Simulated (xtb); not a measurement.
xtb 6.7.1, GFN2-xTB: Ni(amdMe)(nacnac)(tmeda), charge 0, multiplicity 3, 62 atoms. The geometry is a generated start, not checked to be a minimum at this level.

```
Quantity                                                                                                       Result
------------------------  -------------------------------------------------------------------------------------------
method                                                                                                       GFN2-xTB
--acc                                                                                                     1 (default)
--etemp (K)                                                                                             300 (default)
detailed input (--input)  none: ANC optimiser, Lindh (1995) Hessian, microcycle=20, maxdispl=1.0, hlow=0.01 (default)
basis functions                                                                                                   140
valence electrons                                                                                                 146
```

Charge 0 and multiplicity 3 are set for this test and not shown to be the ground state. GFN-xTB has no spin term: --uhf 2 sets the occupations alone.

The structure is relaxed from this start with --opt LEVEL for the levels crude, sloppy, loose, lax, normal, tight, vtight, extreme, once each. Up to the end of the extreme run atoms move by at most 0.69 Å along an axis.

Q: Choose the cheapest level whose final energy lies within 5 meV of that of extreme.

A: normal: 31 cycles against 52, ending 0.62 meV above.

```csv
level,cycles,energy above the extreme run (meV),gradient norm (eV/Å)
crude,1,17,0.12
sloppy,1,17,0.12
loose,1,17,0.12
lax,1,17,0.12
normal,31,0.62,0.017
tight,41,0.045,0.012
vtight,47,under 0.01,0.0031
extreme,52,—,0.0025
```
